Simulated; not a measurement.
Structure of liquid or glassy (it is in mid-quench) Si24O47S (periodic cell): The frame is taken from the quench, at a set temperature of 2537 K (mean kinetic temperature of the ramp that ends there 2752 K), run with the CHGNet potential and a short-range wall. O atoms were pushed apart under 1.9 Å during the dynamics, to hinder bonds among them. The volume is set by the preparation, not predicted. It is a model cell: composition and starting density were chosen by hand, and all elements were melted together. Levels lie close to the Fermi energy in this frame, and no moments were tried. The stretch lasted under a few ps.

```
CELL_PARAMETERS angstrom
     10.30729     0.00000     0.00000
      0.00000    10.30729     0.00000
      0.00000     0.00000    10.30729
ATOMIC_POSITIONS crystal
  Si 0.67879 0.57267 0.15553
  Si 0.50854 0.23386 0.84359
  Si 0.78857 0.85391 0.09838
  Si 0.75647 0.14511 0.38382
  Si 0.61803 0.57875 0.43535
  Si 0.79422 0.54561 0.90345
  Si 0.23529 0.69411 0.36662
  Si 0.97985 0.28950 0.22232
  Si 0.24778 0.60572 0.07277
  Si 0.18631 0.07876 0.26304
  Si 0.60721 0.30975 0.57762
  Si 0.18289 0.43181 0.50875
  Si 0.03349 0.67798 0.56734
  Si 0.76535 0.69876 0.65946
  Si 0.49980 0.08173 0.25550
  Si 0.19700 0.28142 0.80177
  Si 0.39066 0.94408 0.46103
  Si 0.41085 0.28211 0.35715
  Si 0.27006 0.65858 0.79717
  Si 0.91718 0.98986 0.32099
  Si 0.52602 0.97229 0.96433
  Si 0.45438 0.41705 0.09759
  Si 0.02263 0.43278 0.98515
  Si 0.50796 0.86751 0.71113
  O  0.01872 0.40083 0.32710
  O  0.74333 0.64626 0.50527
  O  0.27735 0.67163 0.94298
  O  0.75834 0.64122 0.79783
  O  0.51641 0.96262 0.35415
  O  0.31309 0.05963 0.40239
  O  0.35364 0.20269 0.23106
  O  0.27581 0.33548 0.43560
  O  0.61942 0.16337 0.28528
  O  0.85849 0.17657 0.26515
  O  0.57998 0.11359 0.90993
  O  0.46319 0.39873 0.24855
  O  0.48682 0.98472 0.12421
  O  0.05372 0.52366 0.52690
  O  0.78579 0.52826 0.06115
  O  0.34539 0.80518 0.42165
  O  0.21038 0.34210 0.64733
  O  0.09522 0.73144 0.43635
  O  0.51533 0.33887 0.97179
  O  0.07087 0.16830 0.19163
  O  0.30050 0.45307 0.05934
  O  0.43656 0.95600 0.61214
  O  0.38481 0.74132 0.71808
  O  0.76600 0.25557 0.48546
  O  0.94945 0.50165 0.87494
  O  0.06743 0.01076 0.36330
  O  0.86741 0.30069 0.75193
  O  0.49428 0.22659 0.49280
  O  0.15302 0.69510 0.66605
  O  0.91007 0.75203 0.62519
  O  0.34471 0.24396 0.81504
  O  0.65499 0.82756 0.68463
  O  0.59249 0.27326 0.72306
  O  0.83060 0.01523 0.46002
  O  0.67613 0.90275 0.97976
  O  0.24210 0.71005 0.20406
  O  0.08318 0.15933 0.77520
  O  0.14587 0.39487 0.87689
  O  0.53377 0.55007 0.08741
  O  0.60357 0.46554 0.55361
  O  0.94190 0.32527 0.08029
  O  0.08151 0.54678 0.05428
  O  0.45790 0.91580 0.85194
  O  0.85212 0.96030 0.17377
  O  0.73879 0.73289 0.18275
  O  0.70874 0.51074 0.31665
  O  0.28241 0.55124 0.41446
  S  0.96493 0.22935 0.67946
```

The numbers are results of PBE, scalar-relativistic without spin-orbit coupling (plane waves to 420 eV, PAW), not measurements. Sampling: the zone centre alone; Fermi-Dirac width 0.1 eV; no spin polarisation. One k-point is coarse where levels lie close to the Fermi energy, as here: forces can move by some tenths of an eV/Å on a denser mesh.

Task: What static pressure (without the ions' kinetic part) does the frame have on this sampling and cutoff?

Result: 3.71 GPa

Task: Give the DFT forces beside those of the CHGNet potential, and the mean absolute difference of the components.

Result: 
```tsv
atom	Fx	Fy	Fz	Fx CHGNet	Fy CHGNet	Fz CHGNet
Si1	-1.38	2.39	6.34	-1.32	1.98	5.10
Si2	-3.34	1.86	3.83	-3.36	1.79	4.00
Si3	-4.57	-4.06	-6.18	-4.08	-3.11	-4.92
Si4	-1.07	1.00	-1.05	-0.67	0.32	-1.69
Si5	-0.02	-0.68	-0.75	1.08	-1.34	-0.08
Si6	3.06	-4.32	2.00	3.25	-4.15	1.67
Si7	1.26	0.36	1.26	0.92	0.72	1.25
Si8	0.46	1.67	4.85	-0.04	1.10	4.93
Si9	-5.27	-3.37	5.26	-4.96	-2.87	4.35
Si10	0.27	-0.80	0.41	0.49	0.18	1.08
Si11	1.55	0.46	-5.13	1.41	0.26	-4.85
Si12	0.06	1.57	-0.12	0.76	0.93	0.20
Si13	2.45	-2.30	-0.04	2.57	-1.50	0.42
Si14	-1.36	3.86	-5.63	-1.46	3.17	-4.93
Si15	-4.16	-4.79	-3.06	-3.70	-4.28	-2.70
Si16	0.33	-2.39	-6.65	0.33	-2.12	-6.20
Si17	2.47	-0.77	-1.24	3.33	-1.13	-0.91
Si18	-3.41	4.00	2.79	-2.85	3.63	2.34
Si19	-0.20	1.30	-9.86	0.00	2.04	-8.47
Si20	1.27	2.07	0.46	0.52	1.76	-0.04
Si21	6.75	3.26	7.55	6.02	3.14	7.40
Si22	-1.71	-0.69	-2.78	-1.72	-0.65	-3.15
Si23	1.63	-4.72	0.49	0.84	-4.24	-0.14
Si24	-2.64	-4.66	0.79	-2.76	-4.70	1.01
O25	-0.25	-2.42	-1.64	-0.08	-2.17	-1.47
O26	0.41	1.47	3.21	0.11	1.71	2.90
O27	0.88	3.21	1.61	0.64	2.63	0.84
O28	-1.41	1.10	-0.08	-1.36	1.09	0.08
O29	0.24	-0.72	2.29	0.08	-0.70	2.58
O30	-3.52	2.27	-0.51	-4.17	2.39	-0.69
O31	2.11	-3.21	-0.69	1.12	-3.41	-0.56
O32	2.90	-3.82	-3.32	2.20	-3.42	-3.33
O33	3.83	2.26	0.62	4.11	2.25	0.99
O34	0.00	-0.82	1.36	0.17	-0.77	1.26
O35	-0.82	-0.50	-0.22	-0.77	-0.36	-0.15
O36	0.87	-1.54	3.69	0.83	-1.69	3.53
O37	-0.50	1.16	-2.11	-0.53	1.34	-2.20
O38	-1.10	-1.03	1.70	-1.18	-1.50	1.42
O39	1.85	-0.91	-2.64	1.75	-0.68	-2.63
O40	-2.14	-2.74	-0.51	-2.46	-3.17	-0.60
O41	-1.13	1.44	0.04	-1.70	1.43	-0.08
O42	0.15	2.20	-2.81	0.37	2.14	-3.12
O43	-0.02	-0.53	-0.10	-0.10	-0.51	0.01
O44	4.11	-1.29	-0.27	4.24	-1.39	-0.53
O45	1.91	1.20	1.36	2.02	0.96	1.52
O46	-0.30	1.97	-1.87	-0.53	2.22	-2.19
O47	1.41	-0.55	0.65	1.58	-0.67	0.68
O48	-3.57	2.31	3.81	-3.25	2.66	3.92
O49	-5.88	2.42	-2.83	-5.99	1.93	-2.73
O50	-0.82	-1.28	-0.37	-0.17	-0.98	-0.43
O51	-1.21	0.35	1.16	-0.08	-0.21	0.56
O52	0.42	1.68	-0.89	0.51	1.51	-1.03
O53	2.20	0.07	4.54	1.57	-0.35	4.48
O54	-0.23	0.29	0.93	0.01	0.15	0.71
O55	3.62	-2.00	1.13	3.55	-2.06	1.06
O56	0.87	-1.07	-0.37	1.10	-0.98	-0.25
O57	0.71	0.01	0.42	0.71	0.15	0.16
O58	-0.91	-0.23	-3.34	-1.06	0.01	-3.49
O59	0.80	-0.92	1.80	1.05	-1.05	1.60
O60	0.27	-1.83	-1.67	0.33	-1.97	-1.50
O61	0.18	1.30	0.44	0.26	1.24	0.54
O62	-2.48	1.89	4.40	-2.27	1.68	4.24
O63	2.69	2.98	0.39	2.55	2.93	0.75
O64	-0.67	-1.63	0.59	-0.84	-1.49	0.20
O65	0.10	2.44	-4.85	0.32	2.37	-4.79
O66	4.40	5.27	4.02	4.53	5.17	4.43
O67	-3.03	-2.00	-3.02	-2.86	-1.99	-3.13
O68	3.19	3.13	4.35	2.77	2.93	4.18
O69	-1.59	-1.63	0.12	-1.45	-1.47	-0.08
O70	-1.31	0.70	-4.08	-1.93	1.02	-3.71
O71	-1.34	1.06	1.04	-1.17	0.88	1.05
S72	1.70	-1.77	-1.04	0.87	-0.75	-0.68
```
(forces in eV/Å)
Mean absolute difference 0.302 eV/Å against an r.m.s. DFT component of 2.58 eV/Å.
